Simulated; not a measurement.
## Band offsets of alloy layers against GaP (wurtzite type)

Offsets in eV, alloy less pure layer; each alloy is one fixed pattern in a 16-atom cell, repeated, and so ordered; HSE06 edges stand on the PBE line-up. Materials are held in the type named, stable or not.

Values marked by level come from PBE (plane waves to 420 eV, PAW); HSE06 (plane waves to 420 eV, PAW). Geometries and values that name no level are of the first. No spin–orbit coupling; PBE gaps are too small against experiment. HSE06 ran on meshes of its own (6×6×3, 3×3×3); its edges and gaps are taken over the mesh and over extra points off it, mostly where PBE has its edges.

```
alloy            plane  in-plane lattice  ΔEv PBE  ΔEc PBE  ΔEv HSE06  ΔEc HSE06  slope in the alloy (MV/cm × e)
---------------  -----  ----------------  -------  -------  ---------  ---------  ------------------------------
GaP0.25As0.75     0001               GaP    +0.50        –      +0.52      -0.06                               –
GaP0.5As0.5       0001               GaP    +0.37        –      +0.39      -0.01                               –
GaP0.625As0.375   0001               GaP    +0.27        –      +0.29      -0.06                               –
GaP0.75As0.25     0001               GaP    +0.19        –      +0.20      +0.01                               –
```
